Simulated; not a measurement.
```xyz
24
Lattice="4.3828 0.0000 0.0000 -2.1914 3.7956 0.0000 0.0000 0.0000 39.3579" Properties=species:S:1:pos:R:3 pbc="T T T"
Zn     0.0000     2.5304    -0.1302
Se     0.0000     2.5304     2.3575
Zn     2.1914     1.2652     3.0482
Se     2.1914     1.2652     5.5357
Zn     0.0000     2.5304     6.2282
Se     0.0000     2.5304     8.7157
Zn     2.1914     1.2652     9.4088
Se     2.1914     1.2652    11.8963
Zn     0.0000     2.5304    12.5899
Se     0.0000     2.5304    15.0775
Zn     2.1914     1.2652    15.7713
Se     2.1914     1.2652    18.2589
Zn     0.0000     2.5304    18.9529
Se     0.0000     2.5304    21.4406
Zn     2.1914     1.2652    22.1359
Se     2.1914     1.2652    24.6232
Zn     0.0000     2.5304    25.3110
Se     0.0000     2.5304    27.7933
Cd     2.1914     1.2652    28.6893
Se     2.1914     1.2652    31.3636
Cd     0.0000     2.5304    32.2666
Se     0.0000     2.5304    34.9403
Cd     2.1914     1.2652    35.8478
Se     2.1914     1.2652    38.5295
```

The numbers are results of PBE (plane waves to 420 eV, PAW), not measurements. No spin–orbit coupling; PBE gaps are too small against experiment. Its k-point mesh 6×6×1, Fermi–Dirac width 0.01 eV.

Q: This cell holds two materials in layers. Name them, and give its gap.

A: A (0001) superlattice of 9 layers of ZnSe and 3 of CdSe (both in the wurtzite type), in-plane lattice that of CdSe; the cell holds Zn9Se12Cd3 (ZnSe held in this type, which need not be the stable form).
The strain of bulk ZnSe held on this lattice, in plane and along the normal comes out as +8.28 %, then -4.21 % and the PBE gap of the superlattice over the mesh and listed points off it is 0.62 eV.
